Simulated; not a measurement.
The reference is Na in the bcc (W type) structure (space group Im-3m, No. 229; a = 4.1707 Å).

Perturbation: every Na is replaced by Rb, then cell and atoms are relaxed.

Levels (PAW): PBEsol (420 eV, scalar-relativistic without spin-orbit coupling); r2SCAN (500 eV, scalar-relativistic without spin-orbit coupling).

The geometry is relaxed with PBEsol.

- PBEsol pressure: 0.0 GPa

Predict the pressure from r2SCAN.

The pressure goes from zero to 0.3 GPa.

Single points use the geometry relaxed with PBEsol. Their cutoffs differ, which shifts pressures a little. Whether these cells are dynamically stable was not tested. The final runs are not spin-polarised.
